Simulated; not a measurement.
Starting geometry of a relaxation of a model of amorphous Sn₁₂As₁₂Te₃₆, as a machine-learned potential (CHGNet) left it. It is a model cell: composition and starting density were chosen by hand, and all elements were melted together.

```yaml
crystal:
  lattice:
    - [12.47588, 0.00000, 0.00000]
    - [0.00000, 12.47588, 0.00000]
    - [0.00000, 0.00000, 12.47588]
  atoms:
    - { symbol: Sn, position: [0.39252, 0.21774, 0.14634] }
    - { symbol: Sn, position: [0.82051, 0.94059, 0.09360] }
    - { symbol: Sn, position: [0.38972, 0.51170, 0.43746] }
    - { symbol: Sn, position: [0.69782, 0.53822, 0.18864] }
    - { symbol: Sn, position: [0.34400, 0.85500, 0.32497] }
    - { symbol: Sn, position: [0.58814, 0.09719, 0.54130] }
    - { symbol: Sn, position: [0.04124, 0.44618, 0.84223] }
    - { symbol: Sn, position: [0.60708, 0.36822, 0.91705] }
    - { symbol: Sn, position: [0.85477, 0.94319, 0.72642] }
    - { symbol: Sn, position: [0.40357, 0.76242, 0.78511] }
    - { symbol: Sn, position: [0.90373, 0.57554, 0.49132] }
    - { symbol: Sn, position: [0.08801, 0.22856, 0.33248] }
    - { symbol: As, position: [0.20830, 0.73764, 0.04649] }
    - { symbol: As, position: [0.49734, 0.87740, 0.02176] }
    - { symbol: As, position: [0.31429, 0.89731, 0.10415] }
    - { symbol: As, position: [0.98903, 0.64486, 0.05470] }
    - { symbol: As, position: [0.15583, 0.74396, 0.58058] }
    - { symbol: As, position: [0.83559, 0.02623, 0.39910] }
    - { symbol: As, position: [0.62565, 0.84835, 0.17042] }
    - { symbol: As, position: [0.09066, 0.76711, 0.87746] }
    - { symbol: As, position: [0.97127, 0.49077, 0.17740] }
    - { symbol: As, position: [0.81089, 0.18120, 0.51477] }
    - { symbol: As, position: [0.17923, 0.86712, 0.73005] }
    - { symbol: As, position: [0.31343, 0.26913, 0.61757] }
    - { symbol: Te, position: [0.56674, 0.33937, 0.44931] }
    - { symbol: Te, position: [0.89695, 0.13605, 0.21324] }
    - { symbol: Te, position: [0.34121, 0.99633, 0.83945] }
    - { symbol: Te, position: [0.92344, 0.68162, 0.71064] }
    - { symbol: Te, position: [0.66780, 0.86654, 0.59054] }
    - { symbol: Te, position: [0.82063, 0.78817, 0.39766] }
    - { symbol: Te, position: [0.43294, 0.64144, 0.24088] }
    - { symbol: Te, position: [0.67250, 0.61536, 0.41838] }
    - { symbol: Te, position: [0.63495, 0.18534, 0.76208] }
    - { symbol: Te, position: [0.31082, 0.19185, 0.40590] }
    - { symbol: Te, position: [0.09509, 0.27492, 0.67887] }
    - { symbol: Te, position: [0.35943, 0.04706, 0.61299] }
    - { symbol: Te, position: [0.18888, 0.09421, 0.15218] }
    - { symbol: Te, position: [0.23495, 0.59217, 0.84915] }
    - { symbol: Te, position: [0.11720, 0.56760, 0.34700] }
    - { symbol: Te, position: [0.84577, 0.46536, 0.70294] }
    - { symbol: Te, position: [0.58528, 0.07462, 0.08305] }
    - { symbol: Te, position: [0.17707, 0.45384, 0.55362] }
    - { symbol: Te, position: [0.99812, 0.05610, 0.55807] }
    - { symbol: Te, position: [0.58160, 0.58598, 0.80064] }
    - { symbol: Te, position: [0.14955, 0.28358, 0.98477] }
    - { symbol: Te, position: [0.12360, 0.88846, 0.41287] }
    - { symbol: Te, position: [0.47526, 0.43900, 0.65949] }
    - { symbol: Te, position: [0.59712, 0.31997, 0.22498] }
    - { symbol: Te, position: [0.04884, 0.81390, 0.18620] }
    - { symbol: Te, position: [0.77299, 0.71263, 0.03561] }
    - { symbol: Te, position: [0.83971, 0.15415, 0.85490] }
    - { symbol: Te, position: [0.63005, 0.88014, 0.81402] }
    - { symbol: Te, position: [0.98791, 0.98285, 0.92411] }
    - { symbol: Te, position: [0.37586, 0.73331, 0.54451] }
    - { symbol: Te, position: [0.54328, 0.99275, 0.32152] }
    - { symbol: Te, position: [0.18977, 0.42163, 0.18317] }
    - { symbol: Te, position: [0.88997, 0.34870, 0.39119] }
    - { symbol: Te, position: [0.82258, 0.39791, 0.03141] }
    - { symbol: Te, position: [0.49438, 0.54481, 0.04026] }
    - { symbol: Te, position: [0.37730, 0.28677, 0.91867] }
```

All values below come from PBE-D3(BJ), scalar-relativistic without spin-orbit coupling, PAW (unnamed code default set, large-core Te) (plane waves to 420 eV). Sampling: one k-point at (1/4, 1/4, 1/4); Fermi-Dirac width 0.05 eV; no spin polarisation. The cell may change its volume and shape.

Cut-offs for bonds: Sn-Sn 3.34 Å, Sn-As 3.06 Å, Sn-Te 3.42 Å, As-As 2.92 Å, As-Te 3.14 Å, Te-Te 3.31 Å.

**Question.** What does the relaxation do?

**Answer.** The energy falls by 186 meV/atom in 58 steps, and the largest force component goes from 1.19 to 0.021 eV/Å. The calculation finished and met its thresholds. The volume changes by -9.5 %, to 1757.4 Å³ (the energy change holds a step of up to some meV/atom where a fresh plane-wave basis is taken at the new cell). Stress components of up to 0.1 GPa stay. Mean coordination at one set of cut-offs (metal atoms count anions alone where O, N, F or Cl are present): Sn 5.17 to 5.58, As 4.00 to 4.08, Te 3.67 to 3.67.

**Question.** Which 6 atoms move most, and how (Å, apart from the cell's own change and a common shift)?

**Answer.** 
| atom | dx | dy | dz |
|---|---|---|---|
| Te40 | -0.79 | -0.91 | -1.17 |
| Sn12 | 0.61 | 1.51 | 0.35 |
| Te43 | -0.19 | 1.54 | -0.47 |
| Te41 | 0.00 | 0.61 | -1.50 |
| Sn7 | -0.40 | -0.39 | -1.49 |
| As18 | 1.56 | -0.09 | -0.32 |
